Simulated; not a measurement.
```
CELL_PARAMETERS angstrom
      3.11918     0.00000     0.00000
     -1.55959     2.70129     0.00000
      0.00000     0.00000    12.65592
ATOMIC_POSITIONS crystal
  Al 0.00000 0.00000 0.99952
  N  0.00000 0.00000 0.14992
  Al 0.66667 0.33333 0.19857
  N  0.66667 0.33333 0.34981
  Al 0.33333 0.66667 0.39927
  N  0.33333 0.66667 0.55049
  Al 0.00000 0.00000 0.59991
  N  0.00000 0.00000 0.75111
  Al 0.66667 0.33333 0.80053
  N  0.66667 0.33333 0.95088
```

Level of theory: PBE (plane waves to 420 eV, PAW). Scalar-relativistic, without spin–orbit coupling; PBE gaps are too small against experiment. Its k-point mesh 9×9×2, Fermi–Dirac width 0.01 eV.

Question: Which polytype is this, and how does it compare with the cubic form?

Answer: AlN 5H (hccch), stacking ACBAC, hexagonality 40 %, space group P3m1 (a stacking that need not occur in nature); -7.9 meV/atom against 3C, layer spacing over a = 0.8115 (ideal 0.8165), PBE gap 3.69 eV.
